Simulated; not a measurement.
**Effect of uniaxial strain ε_xx = −1.77 % on ZrB2**

The parent structure is ZrB2 (space group P6/mmm, No. 191; a = 3.171 Å, c = 3.542 Å; relaxed with 0.1 eV smearing). Axes: x lies along a and z along c of the hexagonal cell.

Perturbation: the cell is compressed by 1.77 % along x with no lateral relaxation, atoms relaxed at fixed cell.

Calculations: PBE (PAW, spin-orbit coupling left out). Γ-centred 21×21×16 mesh, Fermi–Dirac width 0.1 eV.

The volume per atom drops by 0.18 Å³ (10.28 Å³ → 10.10 Å³) and the space group becomes Cmmm (No. 65) (base: P6/mmm (No. 191)). The shortest interatomic distance shrinks by 0.048 bohr to 3.412 bohr and the energy grows by 5.9 meV/atom. The band gap stays zero and the stress (xx, yy, zz, yz, xz, xy; compression positive) comes out as (10.5, 1.0, 2.3, 0.0, 0.0, 0.0) GPa.

Final structure:

```
ZrB2
1.0
    3.11530     0.00000     0.00000
   -1.55765     2.74654     0.00000
    0.00000     0.00000     3.54182
Zr B
1 2
Direct
  0.00000   0.00000   0.00000
  0.33310   0.66620   0.50000
  0.66690   0.33380   0.50000
```

Whether these cells are dynamically stable was not tested. The final runs are not spin-polarised.
